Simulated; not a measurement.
Start of a relaxation of hcp Mg (0 0 1) on silicon (0 0 1) (film strained to the substrate, started from cuts of the bulks and a machine-learned relaxation; slabs Si36 and Mg20, which can lie off the formulas), prepared with a machine-learned potential:

```yaml
crystal:
  lattice:
    - [5.47000, 0.00000, 0.00791]
    - [2.73500, 8.20500, -0.00944]
    - [1.63532, 0.18243, 27.04691]
  atoms:
    - { symbol: Si, position: [0.99026, 0.99450, 0.08842] }
    - { symbol: Si, position: [0.31814, 0.32994, 0.08708] }
    - { symbol: Si, position: [0.64877, 0.66299, 0.08941] }
    - { symbol: Si, position: [0.21525, 0.14018, 0.03717] }
    - { symbol: Si, position: [0.44404, 0.52765, 0.03883] }
    - { symbol: Si, position: [0.84094, 0.82150, 0.03796] }
    - { symbol: Si, position: [0.45544, 0.99477, 0.18950] }
    - { symbol: Si, position: [0.78753, 0.32645, 0.18934] }
    - { symbol: Si, position: [0.12019, 0.65970, 0.18958] }
    - { symbol: Si, position: [0.63820, 0.16234, 0.13803] }
    - { symbol: Si, position: [0.96868, 0.49256, 0.13854] }
    - { symbol: Si, position: [0.30334, 0.82806, 0.13964] }
    - { symbol: Si, position: [0.92363, 0.99237, 0.29053] }
    - { symbol: Si, position: [0.25684, 0.32571, 0.29041] }
    - { symbol: Si, position: [0.59035, 0.65909, 0.29052] }
    - { symbol: Si, position: [0.10573, 0.15971, 0.23990] }
    - { symbol: Si, position: [0.43906, 0.49276, 0.23991] }
    - { symbol: Si, position: [0.77247, 0.82610, 0.24005] }
    - { symbol: Si, position: [0.39206, 0.99166, 0.39150] }
    - { symbol: Si, position: [0.72550, 0.32499, 0.39146] }
    - { symbol: Si, position: [0.05924, 0.65857, 0.39148] }
    - { symbol: Si, position: [0.57449, 0.15871, 0.34100] }
    - { symbol: Si, position: [0.90857, 0.49180, 0.34096] }
    - { symbol: Si, position: [0.24165, 0.82543, 0.34104] }
    - { symbol: Si, position: [0.85932, 0.98891, 0.49322] }
    - { symbol: Si, position: [0.19495, 0.32495, 0.49150] }
    - { symbol: Si, position: [0.52946, 0.66120, 0.49324] }
    - { symbol: Si, position: [0.04251, 0.15676, 0.44197] }
    - { symbol: Si, position: [0.37825, 0.49276, 0.44190] }
    - { symbol: Si, position: [0.71034, 0.82477, 0.44200] }
    - { symbol: Si, position: [0.25661, 0.03110, 0.59300] }
    - { symbol: Si, position: [0.65488, 0.32979, 0.59383] }
    - { symbol: Si, position: [0.06827, 0.62160, 0.59323] }
    - { symbol: Si, position: [0.50615, 0.16053, 0.54298] }
    - { symbol: Si, position: [0.85251, 0.48999, 0.54274] }
    - { symbol: Si, position: [0.18025, 0.82560, 0.54413] }
    - { symbol: Mg, position: [0.14606, 0.32723, 0.65383] }
    - { symbol: Mg, position: [0.50698, 0.54595, 0.66995] }
    - { symbol: Mg, position: [0.91951, 0.74096, 0.68214] }
    - { symbol: Mg, position: [0.34210, 0.93285, 0.68426] }
    - { symbol: Mg, position: [0.76114, 0.12522, 0.67221] }
    - { symbol: Mg, position: [0.43132, 0.33971, 0.76412] }
    - { symbol: Mg, position: [0.83283, 0.53383, 0.76835] }
    - { symbol: Mg, position: [0.23989, 0.73399, 0.77319] }
    - { symbol: Mg, position: [0.64345, 0.94371, 0.77369] }
    - { symbol: Mg, position: [0.03415, 0.14725, 0.76924] }
    - { symbol: Mg, position: [0.06298, 0.34531, 0.86450] }
    - { symbol: Mg, position: [0.46822, 0.53874, 0.86586] }
    - { symbol: Mg, position: [0.86019, 0.74259, 0.86723] }
    - { symbol: Mg, position: [0.25733, 0.94313, 0.86540] }
    - { symbol: Mg, position: [0.65491, 0.14681, 0.86385] }
    - { symbol: Mg, position: [0.36921, 0.33933, 0.96015] }
    - { symbol: Mg, position: [0.78497, 0.54824, 0.96332] }
    - { symbol: Mg, position: [0.19045, 0.73398, 0.96131] }
    - { symbol: Mg, position: [0.55450, 0.95383, 0.96136] }
    - { symbol: Mg, position: [0.95631, 0.14553, 0.95674] }
```

Level of theory: PBE (plane waves to 420 eV, PAW). No spin–orbit coupling; the runs are not spin-polarised. Its k-point mesh 5×3×1, Fermi–Dirac width 0.05 eV.

Held fixed: cell quantities a, b, gamma; free forces relaxed under 0.04 eV/Å.

### Question
What does it relax into, and how much energy is released?

### Answer
The energy falls by 1.199 eV, and the end has space group P1.

```yaml
crystal:
  lattice:
    - [5.46772, 0.00004, 0.15819]
    - [2.73352, 8.20503, 0.08812]
    - [2.37794, 0.25599, 26.88729]
  atoms:
    - { symbol: Si, position: [0.01950, 0.98925, 0.08654] }
    - { symbol: Si, position: [0.33146, 0.32739, 0.08536] }
    - { symbol: Si, position: [0.66886, 0.65603, 0.08738] }
    - { symbol: Si, position: [0.25221, 0.13528, 0.03498] }
    - { symbol: Si, position: [0.40366, 0.55855, 0.03908] }
    - { symbol: Si, position: [0.96630, 0.77369, 0.04125] }
    - { symbol: Si, position: [0.45544, 0.99098, 0.18904] }
    - { symbol: Si, position: [0.78135, 0.31520, 0.18984] }
    - { symbol: Si, position: [0.11830, 0.65138, 0.18733] }
    - { symbol: Si, position: [0.64782, 0.15805, 0.13550] }
    - { symbol: Si, position: [0.96940, 0.48222, 0.13835] }
    - { symbol: Si, position: [0.31655, 0.82611, 0.13933] }
    - { symbol: Si, position: [0.89648, 0.98127, 0.29106] }
    - { symbol: Si, position: [0.22424, 0.31702, 0.29113] }
    - { symbol: Si, position: [0.56311, 0.64850, 0.28994] }
    - { symbol: Si, position: [0.09009, 0.15056, 0.24031] }
    - { symbol: Si, position: [0.41888, 0.48372, 0.23956] }
    - { symbol: Si, position: [0.76033, 0.81786, 0.23924] }
    - { symbol: Si, position: [0.33721, 0.97886, 0.39211] }
    - { symbol: Si, position: [0.66696, 0.31155, 0.39316] }
    - { symbol: Si, position: [0.00827, 0.64576, 0.39283] }
    - { symbol: Si, position: [0.53083, 0.14811, 0.34134] }
    - { symbol: Si, position: [0.86417, 0.48094, 0.34244] }
    - { symbol: Si, position: [0.20315, 0.81239, 0.34128] }
    - { symbol: Si, position: [0.77908, 0.97146, 0.49697] }
    - { symbol: Si, position: [0.11042, 0.30334, 0.49306] }
    - { symbol: Si, position: [0.45721, 0.64749, 0.49406] }
    - { symbol: Si, position: [0.97184, 0.13830, 0.44337] }
    - { symbol: Si, position: [0.30883, 0.47801, 0.44506] }
    - { symbol: Si, position: [0.64600, 0.81424, 0.44258] }
    - { symbol: Si, position: [0.17724, 0.99301, 0.59759] }
    - { symbol: Si, position: [0.46048, 0.35605, 0.59101] }
    - { symbol: Si, position: [0.02334, 0.57052, 0.59336] }
    - { symbol: Si, position: [0.40709, 0.14019, 0.54588] }
    - { symbol: Si, position: [0.75817, 0.47371, 0.54493] }
    - { symbol: Si, position: [0.09541, 0.80209, 0.54717] }
    - { symbol: Mg, position: [0.19456, 0.37533, 0.68062] }
    - { symbol: Mg, position: [0.61454, 0.57392, 0.66785] }
    - { symbol: Mg, position: [0.02058, 0.78119, 0.66966] }
    - { symbol: Mg, position: [0.42536, 0.96632, 0.67675] }
    - { symbol: Mg, position: [0.80059, 0.17691, 0.66410] }
    - { symbol: Mg, position: [0.51452, 0.36286, 0.76803] }
    - { symbol: Mg, position: [0.90644, 0.57135, 0.77013] }
    - { symbol: Mg, position: [0.31282, 0.76099, 0.76739] }
    - { symbol: Mg, position: [0.71457, 0.96762, 0.76607] }
    - { symbol: Mg, position: [0.10427, 0.16268, 0.76919] }
    - { symbol: Mg, position: [0.11593, 0.36186, 0.86497] }
    - { symbol: Mg, position: [0.52321, 0.55118, 0.86202] }
    - { symbol: Mg, position: [0.91380, 0.75987, 0.86417] }
    - { symbol: Mg, position: [0.32416, 0.96041, 0.86325] }
    - { symbol: Mg, position: [0.71400, 0.15556, 0.86649] }
    - { symbol: Mg, position: [0.40738, 0.34436, 0.96273] }
    - { symbol: Mg, position: [0.81295, 0.54980, 0.96421] }
    - { symbol: Mg, position: [0.23188, 0.74816, 0.95142] }
    - { symbol: Mg, position: [0.62553, 0.94774, 0.96818] }
    - { symbol: Mg, position: [0.00361, 0.15650, 0.95601] }
```
